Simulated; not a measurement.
Reference: TlBr (Fm-3m), PBEsol, rigid bands (plane waves, PAW, scalar-relativistic); axes and stresses refer to this cell.

```
TlBr
1.0
    0.00000     3.27996     3.27996
    3.27996     0.00000     3.27996
    3.27996     3.27996     0.00000
Tl Br
1 1
Direct
  0.00000   0.00000   0.00000
  0.50000   0.50000   0.50000
```

* **band gap**: 1.84 eV
* **electron conductivity mass**: 0.31 mₑ
* **hole conductivity mass**: 0.39 mₑ

Q: Change: spin-orbit coupling switched on. What happens to band gap, electron conductivity mass, hole conductivity mass?

A: band gap decreases to 1.60 eV; electron conductivity mass moves little, to 0.30 mₑ; hole conductivity mass drops to 0.37 mₑ.

Masses are for dilute carriers at 300 K, harmonic means over directions unless an axis is named. Spin-orbit coupling is left out unless a row names it; without it the gap and masses of crystals with these elements can be far off. 

TlBr (Fm-3m) is not the form stable at room temperature and pressure; it is a metastable, high-pressure, high- or low-temperature or hypothetical form.
